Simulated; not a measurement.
Input for a PtTe2 sheet alone, frozen as in its 1×1 stack with InS (PtTe2 octahedral (1T), compressed in the plane against the free sheet, not relaxed):

Input:
```yaml
crystal:
  lattice:
    - [3.873406423, 0.0, 0.0]
    - [-1.936703212, 3.354468361, 0.0]
    - [0.0, 0.0, 29.08]
  atoms:
    - { symbol: Te, position: [0.0, 0.0, 0.590750386] }
    - { symbol: Pt, position: [0.666666667, 0.333333333, 0.640763262] }
    - { symbol: Te, position: [0.333333333, 0.666666667, 0.691130809] }
  symmetry: { detect: true }
basis:
  ecutwfc: 500
  ecutrho_ratio: 4
  xc_grid: 4
kpoints:
  mp_grid: { grid: [12, 12, 1] }
hamiltonian:
  xc: r2scan
  dispersion: none
  pseudopotentials: { kind: paw }
scf:
  n_extra_bands: 15
  occupations: { method: fermi_dirac, width: 0.05 }
  convergence: { dr2_threshold: 0.000000001 }
output:
  eigenvalues: true
efield:
  axis: 3
  dipole_correction: true
```

These are r2SCAN (plane waves to 500 eV, PAW) values and carry that method's errors. Spin–orbit coupling is left out. Its k-point mesh 12×12×1, Fermi–Dirac width 0.05 eV. A dipole correction is on.

Q: Write the closing report of this run, without the band table and long remarks, to eight decimals at most.

A: 
```
SCF converged after 12 iterations
an eigenvalue changed by more than its tolerance at an iteration that met the thresholds in force, so the SCF went on 2 times, its first undamped step at …
Free energy (F): -26527.566475 eV
Harris-Foulkes:  -26527.566475 eV  (|F-HF|=4.62e-10)
Internal energy: -26527.566060 eV  (E = F + TS)
E sigma→0 (E₀):  -26527.566268 eV
Entropy (-TS):   -0.000415 eV (-0.138 meV/atom)
Fermi energy:    -0.897911 eV
Dipole field:    D = 0.000080 V/Å  (p = 0.000167 e·Å, saw-weighted, corrected)
Work function:   Φ+ = 4.3953 eV   Φ− = 4.3976 eV
Levels:          The Fermi level and band energies are counted from a zero that moves with the ramp; work functions are not
--- Per-component energies (eV) ---
  E_band       = -1464.309550
  E_kinetic    = 1000.331054
  E_local      = -65145.799183  (includes V_loc(G=0)·N_el)
  E_nonlocal   = -419.972578
  E_hartree    = 32354.954828
  E_xc         = -481.321005
  E_vxc        = -562.729842  (∫ρ·V_xc dr)
  E_paw        = -18853.404180  (= ΣΔE_a)
  E_vpaw       = -1081.816748  (= ΣTr[D̂ρ^β])
  E_aug_tail   = 0.000083  (compensation charges beyond the density's cutoff)
  E_vtau       = 35.768298  (kinetic-family band-sum trace: ∫τ·v_τ [+ j·A + Jᵃ·Aᵃ] dr)
  E_efield     = 0.000000  (sawtooth field / dipole correction)
  E_vefield    = 0.000007  (∫n·V_field dr)
  E_ewald      = 25017.306704
  E_core_change = 0.338216  (= ΣΔE_core)
  E_smearing   = -0.000415  (= −TS)
  E_closure    = 0.000000  (closes the sum)
  Σ components = -26527.566475   (vs F -26527.566475, Δ=0.00e0)
```

Cost: roughly 100 core-seconds.
